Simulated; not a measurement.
# A self-consistent single point of a (001) slab of LiF (cut from a parent of space group no. 225; 12 atoms in the cell) with the program

Method of the run: PBE, PAW files (plane waves).

Input:

Input:
```yaml
crystal:
  lattice:
    - [2.887421, 0.000000, 0.000000]
    - [-2.887421, 2.887421, 0.000000]
    - [0.000000, 0.000000, 20.208600]
  atoms:
    - { symbol: F, position: [0.003343, 0.505879, 0.348836] }
    - { symbol: F, position: [-0.002598, 0.000896, 0.247257] }
    - { symbol: F, position: [-0.015044, 0.492545, 0.552211] }
    - { symbol: F, position: [0.000818, -0.001804, 0.448831] }
    - { symbol: F, position: [-0.009002, 0.496897, 0.753023] }
    - { symbol: F, position: [-0.023487, -0.017573, 0.651467] }
    - { symbol: Li, position: [0.002699, -0.002754, 0.347999] }
    - { symbol: Li, position: [0.020301, 0.512898, 0.247394] }
    - { symbol: Li, position: [0.005239, 0.001963, 0.550254] }
    - { symbol: Li, position: [0.005354, 0.511867, 0.450530] }
    - { symbol: Li, position: [-0.006796, -0.005164, 0.752014] }
    - { symbol: Li, position: [0.019173, 0.504349, 0.650185] }
basis:
  ecutwfc: 420.0
kpoints:
  mp_grid:
    grid: [8, 6, 1]
hamiltonian:
  xc: pbe
  pseudopotentials:
    paw: { folder: ./paw }
    kind: paw
efield:
  axis: 3
  dipole_correction: true
scf:
  occupations:
    method: fermi_dirac
    width: 0.1
output:
  forces: true
  eigenvalues: true
```

Output (repeated stretches shortened):

```
WARN dft: RAYON_NUM_THREADS=1 ignored (pool sized by the plan → 1); use --threads N
Pseudopotentials: kind: paw
Pseudopotential: F, paw, valence charge 7
Pseudopotential: Li, paw, valence charge 3
Crystal: 12 atoms, lattice volume = 168.483 Å³
Basis set: ecut = 420 eV, 3271 PW (Γ), exchange–correlation on 40×60×288 points (8 copies of the dense FFT grid, shifted against one another)
Bands: 42, of which v1, the nominal top of the filled ones, is band 30 counted from 1 (29 counted from 0)
Symmetry: 1 space group operations
Space group: P1 (ITA 1), of the structure as read, at distance tolerance 5.5e-5 Å
k-points: 26 of 48 (time reversal used)
Initial density: superposition of atomic densities (neutral atoms: chi_scale 0, normalization atom)
Initial wavefunctions: pseudopotential atomic-orbital guess
Eigensolver: davidson
Functional: x = pbe(κ = 0.804, μ = 0.2195149727645171), c = pbe(β = 0.06672455060314922)
SCF iter   1: F=—  HF=-6100.770046 eV  |F-HF|=—  |Δ(HF+E_count)|=         —  Δρ=8.64e-2  dr2=1.25e1  ethr=3.10e-3  p=-0.000 e·Å  D=-2.85e-4 V/Å  ΔV_dip=0.01 eV  dr2_dipole=2.36e-3  V_vac-E_F(+/−)=10.37/10.39 eV  ⟨swp⟩=11.1  Hψ=6354  notcnv=0  defer=11
all-band conjugate gradients solve this SCF's bands
efield: sawtooth ramp at fractional position 0.9501 (placed from the atoms, in the widest stretch of the axis that holds none …
preconditioner: auto → Resta (q_TF=auto, 2.297 Å⁻¹)
SCF iter   2: F=—  HF=-6096.913270 eV  |F-HF|=—  |Δ(HF+E_count)|=    3.86e0  Δρ=3.63e-2  dr2=9.94e-1  ethr=3.10e-3  p=-0.020 e·Å  D=-2.17e-2 V/Å  ΔV_dip=0.44 eV  dr2_dipole=2.66e-4  V_vac-E_F(+/−)=6.26/5.83 eV  ⟨swp⟩=3.6  Hψ=2290  notcnv=0  defer=113
SCF iter   3: F=—  HF=-6096.712338 eV  |F-HF|=—  |Δ(HF+E_count)|=   2.01e-1  Δρ=1.28e-2  dr2=2.84e-1  ethr=1.66e-3  p=-0.026 e·Å  D=-2.80e-2 V/Å  ΔV_dip=0.57 eV  dr2_dipole=1.13e-4  V_vac-E_F(+/−)=5.56/5.00 eV  ⟨swp⟩=3.8  Hψ=1960  notcnv=0  defer=110
SCF iter   4: F=—  HF=-6096.701267 eV  |F-HF|=—  |Δ(HF+E_count)|=   1.11e-2  Δρ=5.57e-3  dr2=4.79e-2  ethr=4.74e-4  p=-0.031 e·Å  D=-3.34e-2 V/Å  ΔV_dip=0.67 eV  dr2_dipole=1.26e-5  V_vac-E_F(+/−)=4.82/4.14 eV  ⟨swp⟩=3.8  Hψ=1714  notcnv=0  defer=117
SCF iter   5: F=—  HF=-6096.698237 eV  |F-HF|=—  |Δ(HF+E_count)|=   3.03e-3  Δρ=1.63e-3  dr2=2.83e-3  ethr=7.98e-5  p=-0.034 e·Å  D=-3.60e-2 V/Å  ΔV_dip=0.73 eV  dr2_dipole=1.14e-9  V_vac-E_F(+/−)=4.45/3.72 eV  ⟨swp⟩=4.0  Hψ=1794  notcnv=0  defer=119
SCF iter   6: F=—  HF=-6096.698374 eV  |F-HF|=—  |Δ(HF+E_count)|=   1.37e-4  Δρ=2.37e-4  dr2=4.45e-5  ethr=4.72e-6  p=-0.034 e·Å  D=-3.62e-2 V/Å  ΔV_dip=0.73 eV  dr2_dipole=7.08e-8  V_vac-E_F(+/−)=4.34/3.61 eV  ⟨swp⟩=2.2  Hψ=1564  notcnv=0  defer=117
SCF iter   7: F=—  HF=-6096.698157 eV  |F-HF|=—  |Δ(HF+E_count)|=   2.17e-4  Δρ=7.29e-5  dr2=5.70e-6  ethr=7.42e-8  p=-0.034 e·Å  D=-3.60e-2 V/Å  ΔV_dip=0.73 eV  dr2_dipole=9.81e-10  V_vac-E_F(+/−)=4.34/3.61 eV  ⟨swp⟩=2.0  Hψ=1826  notcnv=0  defer=117
SCF iter   8: F=—  HF=-6096.698157 eV  |F-HF|=—  |Δ(HF+E_count)|=   5.92e-8  Δρ=2.49e-5  dr2=6.10e-7  ethr=9.50e-9  p=-0.034 e·Å  D=-3.60e-2 V/Å  ΔV_dip=0.73 eV  dr2_dipole=4.06e-10  V_vac-E_F(+/−)=4.34/3.61 eV  ⟨swp⟩=2.0  Hψ=1592  notcnv=0  defer=117
SCF iter   9: F=-6096.698157 eV  HF=-6096.698157 eV  |F-HF|=1.13e-8  |Δ(HF+E_count)|=   7.99e-9  Δρ=3.23e-6  dr2=1.27e-8  ethr=1.67e-10  p=-0.034 e·Å  D=-3.60e-2 V/Å  ΔV_dip=0.73 eV  dr2_dipole=1.01e-11  V_vac-E_F(+/−)=4.34/3.61 eV  ⟨swp⟩=19.2  [...]
WARN: efield: at this solve's end the planar-averaged density reaches 6.13e-5 e/Å³ inside the ramp window [0.9007, 0.0996] (bound 1e-5 e/Å³) …
SCF 1 converged in 9 iterations: F = -6096.698157 eV  dr2 = 1.27e-8
SCF converged after 9 iterations
Free energy (F): -6096.698157 eV
Harris-Foulkes:  -6096.698157 eV  (|F-HF|=1.13e-8)
Internal energy: -6096.698157 eV  (E = F + TS)
E sigma→0 (E₀):  -6096.698157 eV
Fermi energy:    0.923068 eV
Dipole field:    D = -0.036032 V/Å  (p = -0.033549 e·Å, saw-weighted, corrected)
Work function:   Φ+ = withheld (plateau slope 2.3e-2 eV/Å)   Φ− = withheld (plateau slope 2.4e-2 eV/Å)
Levels:          The Fermi level and band energies are counted from a zero that moves with the ramp; work functions are not
Vacuum region:   at the solve's end the planar-averaged density reaches 6.13e-5 e/Å³ inside the ramp window [0.9007, 0.0996] (bound 1e-5 e/Å³)
--- Per-component energies (eV) ---
  E_band       = -912.947099
  E_kinetic    = 1292.379745
  E_local      = -25071.776378  (includes V_loc(G=0)·N_el)
  E_nonlocal   = 405.224408
  E_hartree    = 11837.181020
  E_xc         = -521.967159
  E_vxc        = -669.792736  (∫ρ·V_xc dr)
  E_paw        = -1375.059844  (= ΣΔE_a)
  E_vpaw       = -543.359480  (= ΣTr[D̂ρ^β])
  E_aug_tail   = 0.006096  (compensation charges beyond the density's cutoff)
  E_efield     = 0.000604  (sawtooth field / dipole correction)
  E_vefield    = -0.000172  (∫n·V_field dr)
  E_ewald      = 7337.313349
  E_smearing   = -0.000000  (= −TS)
  E_closure    = 0.000000  (closes the sum)
  Σ components = -6096.698157   (vs F -6096.698157, Δ=0.00e0)
--- Forces (eV/Å), atoms counted from 1 ---
  atom   1  F      0.03047493    -0.03579917    -0.09059331
  atom   2  F      0.03402652     0.03510570    -0.26591740
  atom   3  F      0.06127901     0.03111708    -0.31419778
  atom   4  F     -0.04732267     0.03740446     0.18532359
  atom   5  F      0.02512066    -0.02828746     0.14248402
  atom   6  F      0.05603088     0.12672517    -0.10002787
  atom   7  Li    -0.03267593     0.04351624     0.04062542
  atom   8  Li    -0.03415344    -0.04469212     0.34085513
  atom   9  Li    -0.02948480    -0.02738059     0.16001894
  atom  10  Li     0.03841826    -0.06622917    -0.11081113
  atom  11  Li    -0.00085562     0.00266692    -0.22829341
  atom  12  Li    -0.10085803    -0.07414748     0.24050795
  max |Σ_I F_I| component: 2.58e-5 eV/Å
--- Band table (eV; the first three rows and the last of 26) ---
  k-point 0: bands = ["-44.0592", "-43.6677", "-43.6010", "-43.5427", "-43.4391", "-43.2212", "-22.4571", "-22.2922", "-22.1246", "-21.9103", "-21.8334", "-21.3692", "-5.2606", "-4.6893", "-4.0375", "-3.5089", "-3.5075", "-3.4313", "-3.2904", [...]
  k-point 1: bands = ["-44.0550", "-43.6620", "-43.5974", "-43.5390", "-43.4348", "-43.2173", "-22.3984", "-22.2471", "-22.0992", "-21.9059", "-21.8165", "-21.3539", "-5.0777", "-4.6316", "-4.1675", "-3.7906", "-3.6916", "-3.4739", "-3.3992", [...]
  k-point 2: bands = ["-44.0465", "-43.6506", "-43.5905", "-43.5316", "-43.4261", "-43.2095", "-22.2564", "-22.1484", "-22.0562", "-21.9225", "-21.7768", "-21.3244", "-4.8005", "-4.7631", "-4.4928", "-4.3452", "-4.0721", "-3.9592", "-3.6799", [...]
  k-point 25: bands = ["-44.0423", "-43.6447", "-43.5872", "-43.5278", "-43.4217", "-43.2055", "-22.1354", "-22.1172", "-22.0393", "-21.9572", "-21.7553", "-21.3104", "-4.9381", "-4.9203", "-4.6220", "-4.5877", "-4.3360", "-4.0129", "-3.5899", [...]
```

The run converged in 9 iterations.

The starting cell comes from a database of computed structures (which also holds hypothetical and non-ambient phases and stackings), without a prior relaxation at this level. The slab is cut from that crystal, and its faces are unrelaxed. Its atoms were displaced at random. Spin polarisation is off, though cut faces can carry moments; a gap of a slab can lie between surface states.
